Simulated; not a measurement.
## (MgTe)6/(CdTe)4 wurtzite (10-10) superlattice on CdTe (MgTe and CdTe held in this type, which need not be the stable form)

A (10-10) superlattice of 6 layers of MgTe and 4 of CdTe (both in the wurtzite type), in-plane lattice that of CdTe; the cell holds Mg12Te20Cd8 (MgTe and CdTe held in this type, which need not be the stable form). Offsets are the edge of CdTe less that of MgTe.

Calculation: PBE (plane waves to 420 eV, PAW). No spin–orbit coupling; with elements this heavy it can move edges by tenths of an eV. Its k-point mesh 5×3×1, Fermi–Dirac width 0.01 eV.

| Property | Value |
|---|---|
| period | 39.70 Å |
| in-plane lattice vector | 4.675 Å |
| strain of bulk MgTe held on this lattice, in plane and along the normal | +1.44 and +2.21 %, then -1.71 % |
| PBE gap of the superlattice over the mesh and listed points off it | 1.06 eV |
| valence offset, CdTe less MgTe (PBE) | +0.47 eV |

```yaml
crystal:
  lattice:
    - [4.67520, 0.00000, 0.00000]
    - [0.00000, 7.66540, 0.00000]
    - [0.00000, 0.00000, 39.70472]
  atoms:
    - { symbol: Mg, position: [0.00000, 0.00112, 0.00069] }
    - { symbol: Te, position: [0.00000, 0.37220, 0.00188] }
    - { symbol: Mg, position: [0.50000, 0.50115, 0.03356] }
    - { symbol: Te, position: [0.50000, 0.87262, 0.03253] }
    - { symbol: Mg, position: [0.50000, 0.00074, 0.09923] }
    - { symbol: Te, position: [0.50000, 0.37309, 0.10032] }
    - { symbol: Mg, position: [0.00000, 0.50091, 0.13237] }
    - { symbol: Te, position: [0.00000, 0.87317, 0.13129] }
    - { symbol: Mg, position: [0.00000, 0.00118, 0.19799] }
    - { symbol: Te, position: [0.00000, 0.37349, 0.19910] }
    - { symbol: Mg, position: [0.50000, 0.50123, 0.23113] }
    - { symbol: Te, position: [0.50000, 0.87353, 0.23004] }
    - { symbol: Mg, position: [0.50000, 0.00123, 0.29675] }
    - { symbol: Te, position: [0.50000, 0.37353, 0.29784] }
    - { symbol: Mg, position: [0.00000, 0.50118, 0.32989] }
    - { symbol: Te, position: [0.00000, 0.87349, 0.32878] }
    - { symbol: Mg, position: [0.00000, 0.00091, 0.39551] }
    - { symbol: Te, position: [0.00000, 0.37317, 0.39658] }
    - { symbol: Mg, position: [0.50000, 0.50074, 0.42865] }
    - { symbol: Te, position: [0.50000, 0.87309, 0.42755] }
    - { symbol: Mg, position: [0.50000, 0.00115, 0.49432] }
    - { symbol: Te, position: [0.50000, 0.37262, 0.49535] }
    - { symbol: Mg, position: [0.00000, 0.50112, 0.52719] }
    - { symbol: Te, position: [0.00000, 0.87220, 0.52600] }
    - { symbol: Cd, position: [0.00000, 0.00176, 0.59391] }
    - { symbol: Te, position: [0.00000, 0.37702, 0.59398] }
    - { symbol: Cd, position: [0.50000, 0.50174, 0.62810] }
    - { symbol: Te, position: [0.50000, 0.87653, 0.62795] }
    - { symbol: Cd, position: [0.50000, 0.00237, 0.69591] }
    - { symbol: Te, position: [0.50000, 0.37685, 0.69604] }
    - { symbol: Cd, position: [0.00000, 0.50236, 0.72999] }
    - { symbol: Te, position: [0.00000, 0.87693, 0.72991] }
    - { symbol: Cd, position: [0.00000, 0.00236, 0.79788] }
    - { symbol: Te, position: [0.00000, 0.37693, 0.79797] }
    - { symbol: Cd, position: [0.50000, 0.50237, 0.83196] }
    - { symbol: Te, position: [0.50000, 0.87685, 0.83184] }
    - { symbol: Cd, position: [0.50000, 0.00174, 0.89978] }
    - { symbol: Te, position: [0.50000, 0.37653, 0.89993] }
    - { symbol: Cd, position: [0.00000, 0.50176, 0.93397] }
    - { symbol: Te, position: [0.00000, 0.87702, 0.93390] }
```
